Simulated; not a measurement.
System: InGaP2 (R3m, No. 160, 4 atoms in the cell; start mp-1223642). Method: PBE0 form with 20 % exact exchange (PAW).

Numerical settings: plane-wave cutoff 460 eV, 8×8×8 k mesh, Fermi–Dirac smearing 0.01 eV, scalar-relativistic PAW data made under PBE.

Cell (relaxed with PBEsol):

```yaml
crystal:
  lattice:
    - [1.99944, 1.15438, 6.56147]
    - [-1.99944, 1.15438, 6.56147]
    - [0.00000, -2.30876, 6.56147]
  atoms:
    - { symbol: In, position: [0.49929, 0.49929, 0.49929] }
    - { symbol: Ga, position: [0.99994, 0.99994, 0.99994] }
    - { symbol: P, position: [0.88064, 0.88064, 0.88064] }
    - { symbol: P, position: [0.37014, 0.37014, 0.37014] }
```

Give the computed band gap.


band gap: 1.85 eV (on the SCF k mesh)

Note: cell and atoms aren't relaxed at this level (largest force component 0.03 eV/Å, pressure 1.2 GPa).

Spin–orbit coupling is not included.

Computed values are for the static lattice.

A start named mp-… is a Materials Project structure, which need not be a measured phase.

The program is an electronic-structure code.
